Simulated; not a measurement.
Abridged output:

```
Pseudopotential: Ti, paw, valence charge 12
Pseudopotential: Be, paw, valence charge 2
Crystal: 13 atoms, lattice volume = 112.071 Å³
Basis set: ecut = 420 eV, 2167 PW (Γ), exchange–correlation on 60×60×100 points (8 copies of the dense FFT grid, shifted against one another)
Bands: 31, of which v1, the nominal top of the filled ones, is band 18 counted from 1 (17 counted from 0)
Symmetry: 24 space group operations
k-points: 42 of 500
Functional: x = pbesol(κ = 0.804, μ = 0.12345679012345678), c = pbesol(β = 0.046)
SCF iter   1: F=—  HF=-3558.933337 eV  |F-HF|=—  |Δ(HF+E_count)|=         —  Δρ=6.58e-3  dr2=1.02e-1  ethr=1.77e-3  ⟨swp⟩=7.6  Hψ=7825  notcnv=0  defer=66
SCF iter   2: F=—  HF=-3558.921309 eV  |F-HF|=—  |Δ(HF+E_count)|=   1.20e-2  Δρ=3.82e-3  dr2=3.12e-2  ethr=2.82e-4  ⟨swp⟩=1.1  Hψ=1649  notcnv=0  defer=120
SCF 1 converged in 7 iterations: F = -3558.915394 eV  dr2 = 2.68e-10
SCF converged after 7 iterations
Free energy (F): -3558.915394 eV
Internal energy: -3558.874440 eV  (E = F + TS)
E sigma→0 (E₀):  -3558.894917 eV
Entropy (-TS):   -0.040954 eV (-3.150 meV/atom)
Fermi energy:    8.416372 eV
--- Forces (eV/Å), atoms counted from 1 ---
  atom   1  Ti     0.00000000     0.00000000     0.00000000
  atom   2  Be     0.00000000    -0.00000000    -0.00000000
  atom   3  Be    -0.00000000     0.00000000     0.00000000
  atom   4  Be    -0.00000000     0.00000000    -0.00000000
  atom   5  Be     0.00000000     0.00000000     0.00000000
  atom   6  Be    -0.00000000     0.00000000     0.00022664
  atom   7  Be     0.00000000     0.00000000    -0.00022664
  atom   8  Be     0.00000000     0.00000000    -0.00015153
  atom   9  Be    -0.00000000     0.00000000     0.00015153
  atom  10  Be    -0.00000000     0.00000000    -0.00015153
  atom  11  Be     0.00000000     0.00000000     0.00015153
  atom  12  Be    -0.00000000     0.00000000    -0.00015153
  atom  13  Be     0.00000000     0.00000000     0.00015153
--- Stress (GPa, compression-positive) ---
        0.003250       0.000000       0.000000
        0.000000       0.003250      -0.000000
       -0.000000      -0.000000       0.002782
  P = ⅓ Tr σ = 0.0031 GPa (0.031 kbar)
```

### Question
What was computed, and what are the main results?

### Answer
TiBe12, 13 atoms in the cell, with Kohn–Sham DFT with the PBEsol functional, run with PAW and 420 eV plane waves, scalar-relativistic without spin-orbit coupling. The last SCF converged to F = -3558.915394 eV, or -273.7627 eV per atom, at a pressure of 0.00 GPa. The total energy compares only with runs of the same code, potentials and settings.

Whether these cells are dynamically stable was not tested. The final runs are not spin-polarised. The cell is TiBe$_{12}$ (space group P6/mmm, No. 191; a cell from a computed database, its experimental status unchecked). This hexagonal cell is not the tetragonal ThMn12-type structure usually given for TiBe12. No magnetic state was tried.
